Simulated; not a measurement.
A calculation on Cu₂ZnSnSe₄ (I-4, No. 82; start mp-1078918; the kesterite structure) returned lattice constant a 5.597 Å, lattice parameter c 11.191 Å, equilibrium volume per atom 21.91 Å³/atom.

Question: Which level of theory produced these numbers?
A) PBE-D4
B) PBEsol
C) PBE-D3(BJ)
D) LDA

Answer: D, LDA

The others give: PBEsol 5.659 Å, 11.314 Å, 22.65 Å³/atom; PBE-D4 5.683 Å, 11.359 Å, 22.92 Å³/atom; PBE-D3(BJ) 5.682 Å, 11.354 Å, 22.91 Å³/atom.

Unless a cell is named, each level is at its own relaxed cell (LDA 21.91, PBE-D3(BJ) 22.91, PBE-D4 22.92, PBEsol 22.65 Å³/atom).

Caveats: the relaxation could not lower the start's symmetry, so the cell can be a saddle point above a distorted one (PBEsol, PBE-D4, PBE-D3(BJ), LDA). The program's density-functional and Hartree–Fock values are scalar-relativistic unless marked +SOC, with PAW data made under PBE.

A start named mp-… is a Materials Project structure.
